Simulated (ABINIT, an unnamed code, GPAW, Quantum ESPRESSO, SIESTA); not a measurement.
**PbTiO3 (P4mm, 5 atoms in the cell) computed with different codes at matched settings**

Self-consistent single point.

```xyz
5
Lattice="3.8282 0.0000 0.0000 0.0000 3.8282 0.0000 0.0000 0.0000 4.0736" Properties=species:S:1:pos:R:3 pbc="T T T"
Ti     1.9141     1.9141     2.1916
Pb     0.0000     0.0000     0.0000
O      1.9141     1.9141     0.4562
O      0.0000     1.9141     2.4931
O      1.9141     0.0000     2.4931
```

All programs got the same cell, k-point mesh and kind of occupations (in the unnamed code's words: kpoints.mp_grid.grid = 7 7 7; scf.occupations.method = fermi_dirac; scf.occupations.width = 0.05 eV); potentials, basis and cutoffs are each program's usual ones.

| code | model | pressure (GPa) | largest force (eV/Å) | gap on the mesh (eV) | k-points | cutoff |
|---|---|---|---|---|---|---|
| GPAW | PBE, GPAW PAW datasets PBE (gpaw-data 1.0.1) | – | 1.400 | 1.869 | 40 | 900 eV |
| ABINIT | PBE, PAW (JTH v2.0 PBE PAW) | 16.26 | 1.319 | 1.889 | 40 | 30 Ha |
| unnamed code | PBE, PAW files | 16.15 | 1.218 | 1.897 | 40 | default |
| SIESTA | GGA PBE, numerical atomic orbitals DZP, PseudoDojo PBE standard norm-conserving potentials (rewritten from UPF to PSML) | 17.21 | 1.421 | 1.742 | 172 | grid 350 Ry |
| Quantum ESPRESSO | PBE, GBRV 1.5 ultrasoft (PBE) pseudopotentials | 16.35 | 1.268 | 1.898 | 40 | 50 Ry |

Size of the force on each atom (eV/Å):

| code | Ti1 | Pb2 | O3 | O4 | O5 |
|---|---|---|---|---|---|
| GPAW | 0.707 | 0.364 | 1.400 | 0.166 | 0.166 |
| ABINIT | 0.664 | 0.440 | 1.319 | 0.108 | 0.108 |
| unnamed code | 0.568 | 0.435 | 1.218 | 0.107 | 0.107 |
| SIESTA | 0.539 | 0.744 | 1.421 | 0.058 | 0.058 |
| Quantum ESPRESSO | 0.614 | 0.415 | 1.268 | 0.120 | 0.120 |

A dash marks a value that a program does not give, or that is left out as unsure.

Gaps are read on the mesh. Another mesh or the band path gives a smaller gap, so these values are not converged in the mesh.

The spread over the programs that give each value: pressure within 1.06 GPa; largest force within 0.203 eV/Å; gap on the mesh within 0.156 eV.

The starting cell has typed, rounded lattice constants, without a prior relaxation at this level. Its lattice was rescaled by a random factor within 2.5 % of one. On the unnamed code's run: Spin-orbit coupling is off. In the base run, with a pressure of about 17 GPa the cell is away from its equilibrium volume at this level. In the base run, forces exceed 1 eV/Å. Another mesh or the band path of this cell gives a smaller gap, so this value is not converged in the mesh.

Q: Why do the programs differ, and what cannot be compared?

A: Differences of this kind can come from the potentials, where these differ, and from what each basis and cutoff leave unconverged. The zero of total energies and Fermi levels follows the potentials and each program's conventions, so they are not compared here. SIESTA uses small atom-centred bases, whose incompleteness enters pressures, forces and empty levels differently from a plane-wave cutoff. The unnamed code's pressure is given at a fixed set of plane waves, as the other plane-wave codes print theirs; with its correction for the finite basis it is 16.51 GPa (the shift of 0.36 GPa shows how far the cutoff is from converged). The pressure of GPAW is left out: its cutoff lies under the one at which its stress was checked. The programs reduce the same mesh by symmetry to different extents, which changes the work and not the result.

Left out of this page: FLEUR (unsound by tests on forces, stress, charge or solver warnings).

The unnamed code is a quantum-chemistry and plane-wave program.

Keys are those of the unnamed code.
